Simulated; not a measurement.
**Energy of zinc-blende BaO (model structure) less that of rock-salt BaO, by level of theory**

No measured value is used here.

```tsv
level (code)	value (meV/atom)
LDA	92
PBE	36
PBEsol	66
HSE06	53
```

Each level is taken at its own relaxed cell. The program's density-functional and Hartree–Fock values are scalar-relativistic unless marked +SOC, with PAW data made under PBE.

A model structure was made by putting elements into a prototype or built by hand; it is no filed structure, need not be a known phase, and can be a saddle point held by its symmetry.

The program is a quantum-chemistry and plane-wave code.
